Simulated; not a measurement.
Te: element substitutions

Base system: Te (space group P3_121, No. 152; a = 4.5211 Å, c = 5.9549 Å; made of chains).

Each row replaces one element on all its sites; cell and atoms are relaxed.

The values are results of PBE (PAW; 420 eV plane waves; no SOC), earlier PAW set, not measurements.

```
case          space group  shortest interatomic distance      density
-------  ----------------  -----------------------------  -----------
base     P3_121 (No. 152)                        2.889 Å   6.03 g/cm³
Te → Pd   Fm-3m (No. 225)                        2.788 Å  11.53 g/cm³
Te → Ge   Pm-3m (No. 221)                        2.712 Å   6.05 g/cm³
Te → Sn    R-3m (No. 166)                        3.088 Å   6.70 g/cm³
Te → W     R-3m (No. 166)                        2.744 Å  18.42 g/cm³
```

Whether these cells are dynamically stable was not tested. As relaxed here, Ge, Sn and W are hypothetical phases, not in the database extracts checked. The final runs are not spin-polarised. No dispersion term is included, though the crystal is made of layers, chains or molecules, so its spacings can come out too wide.
